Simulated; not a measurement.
The reference is Ru in the hcp (Mg type) structure (space group P6_3/mmc, No. 194; a = 2.706 Å, c = 4.265 Å; relaxed with 0.1 eV smearing). Axes: x lies along a and z along c of the hexagonal cell.

The values are results of r2SCAN, scalar-relativistic without spin-orbit coupling, earlier PAW set, not measurements.

Strains are applied to the cell and any free atomic positions relax; under biaxial strain the out-of-plane vector relaxes too.

One change was made to it. Results:

| quantity | base | after |
|---|---|---|
| pressure (mean of the normal stresses, compression positive) | 0.0 GPa | -5.9 GPa |
| volume per atom | 13.52 Å³ | 13.79 Å³ |

Which of these changes matches the shifts?
A. biaxial strain +1.38 %, plane normal [001], relaxed out of plane
B. biaxial strain −0.47 %, plane normal [001], relaxed out of plane
C. uniaxial strain ε_yy = −0.62 %
D. isotropic strain +5.56 %
E. biaxial strain −0.34 %, plane normal [001], relaxed out of plane

A, biaxial strain +1.38 %, plane normal [001], relaxed out of plane. For comparison, the pressure in the other runs: isotropic strain +5.56 % gives -36.8 GPa; biaxial strain −0.34 %, plane normal [001], relaxed out of plane gives 1.6 GPa; biaxial strain −0.47 %, plane normal [001], relaxed out of plane gives 2.3 GPa; uniaxial strain ε_yy = −0.62 % gives 2.1 GPa.

Stability against distortions was not tested. The final runs are not spin-polarised.
